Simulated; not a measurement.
ScFe2 (Fd-3m, No. 227; start mp-540), treated with LDA (plane waves, PAW).

Numerical settings: plane-wave cutoff 500 eV, 14×14×14 k mesh, Fermi–Dirac smearing 0.1 eV, spin-polarised start, scalar-relativistic PAW data made under PBE.

Cell (relaxed at this level):

```cif
data_Fe16Sc8
_chemical_formula_sum 'Sc8 Fe16'
_space_group_name_H-M_alt 'Fd-3m :1'
_space_group_IT_number 227
_space_group_name_Hall 'F 4d 2 3 -1d'
_cell_length_a 6.74267
_cell_length_b 6.74267
_cell_length_c 6.74267
_cell_angle_alpha 90.000
_cell_angle_beta 90.000
_cell_angle_gamma 90.000
loop_
_atom_site_label
_atom_site_type_symbol
_atom_site_symmetry_multiplicity
_atom_site_Wyckoff_symbol
_atom_site_fract_x
_atom_site_fract_y
_atom_site_fract_z
_atom_site_occupancy
Sc1 Sc 8 b 0.50000 0.50000 0.50000 1
Fe1 Fe 16 c 0.12500 0.12500 0.12500 1
```
(The calculation used a cell of 6 atoms; values per cell refer to that cell.)

Question: What does this level give for the magnetic moment (largest site, within a sphere)?

Answer: 
* **magnetic moment (largest site, within a sphere)**: 1.30 μB

The run finds no gap.

Note: the magnetic order was assumed, not searched for or taken from measurement; the relaxation could not lower the start's symmetry, so the cell can be a saddle point above a distorted one.

Moments are spin moments.

Computing time: roughly 4 core-minutes.

A start named mp-… is a Materials Project structure, which can be a computed phase never made.
